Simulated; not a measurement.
# Effect of uniaxial strain ε_xx = −4.94 % on CoPdO2

Take CoPdO2 (space group R-3m, No. 166; a = 2.8625 Å, c = 17.8586 Å (hexagonal axes); not spin-polarised; relaxed with 0.1 eV smearing) as the base. Axes: x lies along a and z along c of the hexagonal cell.

One thing is altered: uniaxial strain ε_xx = −4.94 %, all other strain components held at zero; the atoms relax in the strained cell.

All numbers come from DFT with PBE, PAW potentials and a 420 eV plane-wave cutoff, no spin-orbit coupling, earlier PAW set. k-mesh 20×20×20 (Γ-centred); smearing 0.1 eV (Fermi–Dirac).

```tsv
quantity	base	changed	shift
volume per atom	10.56 Å³	10.04 Å³	-0.52 Å³
space group	R-3m (No. 166)	C2/m (No. 12)	–
shortest interatomic distance	1.912 Å	1.879 Å	-0.033 Å
energy relative to the base (free energy F)	0 meV/atom	+27 meV/atom	+27 meV/atom
pressure (mean of the normal stresses, compression positive)	0.0 GPa	10.5 GPa	+10.5 GPa
band gap	zero	zero	–
largest internal atomic displacement	–	0.029 Å	–
stress (xx, yy, zz, yz, xz, xy; compression positive)	–	(17.2, 6.7, 7.4, -0.3, 0.0, 0.0) GPa	–
```

Final structure:

```xyz
4
Lattice="1.3605 0.8263 5.9529 -1.3605 0.8263 5.9529 0.0000 -1.6527 5.9529" Properties=species:S:1:pos:R:3 pbc="T T T"
Pd     0.0000     0.0000     0.0000
Co     0.0000     0.0000     8.9293
O      0.0000     0.0229     1.9977
O      0.0000    -0.0229    15.8609
```

No phonon test of stability was made. Starting moments died away, wholly or in part, for the base; another magnetic solution may exist. No Hubbard U is applied and the magnetic state is the run's own (CoPdO2 not spin-polarised; CoPdO2 non-magnetic); other magnetic orders, which need larger cells, were not tried and can change the gap. All final runs are without spin polarisation. An odd electron count without spin: CoPdO2.
